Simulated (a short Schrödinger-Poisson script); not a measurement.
Symmetric double-gate stack, ZrO2 on p-type Si(100)

System: symmetric double-gate stack, ZrO2 on p-type Si(100), at 300 K.

| layer | material | thickness (nm) | Na (cm⁻³) |
|---|---|---|---|
| 1 | ZrO2 | 5.6 | - |
| 2 | Si | 2 | 5e17 |
| 3 | ZrO2 | 5.6 | - |

The device is made up for the run: typed textbook-type constants, with dimensions and the other settings drawn at random. ZrO2: permittivity 25, conduction-band edge (eV) 1.45, gap (eV) 5.7, electron mass (mₑ) 0.3. Si: permittivity 11.7, conduction-band edge (eV) 0, gap (eV) 1.124, Nv at 300 K (cm⁻³) 3.1e19.

Channel valleys (confinement mass, in-plane density-of-states mass, number): Δ2 0.916, 0.19, 2; Δ4 0.19, 0.417, 4. At the gates, both at one voltage, the conduction-band edge of layer 1 lies 1.96 eV − eVg above the Fermi level of the channel. Gaps are held at their typed values at every temperature. Mesh 0.03 nm at interfaces.

From a short Schrödinger-Poisson script (our own, NumPy): 1D Poisson equation in equilibrium, electrons quantum, Hartree (BenDaniel-Duke, 12 states a valley, the channel's in-plane mass for all, wave functions ending at the dielectric), parabolic valleys, classical holes, full ionisation, no traps, pinning or gate leakage.

| Vg (V) | electrons (cm⁻²) | C (μF/cm²) | Δ2 E0 (meV) | Δ2 E1 (meV) | Δ4 E0 (meV) | Δ4 E1 (meV) |
|---|---|---|---|---|---|---|
| 0.25 | 3.03e6 | < 0.003 | 365.0 | 672.5 | 757.1 | - |
| 0.3 | 2.10e7 | < 0.003 | 315.0 | 622.5 | 707.1 | - |
| 0.35 | 1.45e8 | < 0.003 | 265.0 | 572.5 | 657.1 | - |
| 0.4 | 1.00e9 | 0.00633 | 215.0 | 522.5 | 607.1 | - |
| 0.45 | 6.89e9 | 0.0432 | 165.1 | 472.6 | 557.2 | - |
| 0.5 | 4.57e10 | 0.275 | 116.1 | 423.6 | 508.2 | - |
| 0.55 | 2.53e11 | 1.25 | 71.2 | 378.5 | 463.3 | - |
| 0.6 | 8.83e11 | 2.81 | 36.9 | 343.5 | 429.0 | - |
| 0.65 | 1.94e12 | 3.87 | 13.0 | 318.6 | 405.1 | - |
| 0.7 | 3.24e12 | 4.41 | -4.7 | 299.6 | 387.3 | - |
| 0.75 | 4.67e12 | 4.71 | -19.4 | 283.6 | 372.7 | - |
| 0.8 | 6.16e12 | 4.88 | -32.3 | 269.2 | 359.8 | - |
| 0.85 | 7.70e12 | 4.98 | -44.2 | 255.8 | 347.9 | - |
| 0.9 | 9.27e12 | 5.04 | -55.5 | 243.0 | 336.6 | - |
| 0.95 | 1.08e13 | 5.09 | -66.4 | 230.6 | 325.8 | - |
| 1 | 1.24e13 | 5.11 | -77.1 | 218.5 | 315.2 | - |
| 1.05 | 1.40e13 | 5.13 | -87.6 | 206.5 | 304.7 | - |
| 1.1 | 1.56e13 | 5.15 | -97.9 | 194.6 | 294.4 | - |
| 1.15 | 1.72e13 | 5.16 | -108.2 | 182.8 | 284.1 | - |
| 1.2 | 1.89e13 | 5.16 | -118.5 | 171.0 | 273.9 | - |

Gate voltages with under 1e6 electrons/cm² are left out.

Subbands count from the Fermi level; a dash marks a level above the dielectric's band edge. The capacitance is that of both gates.
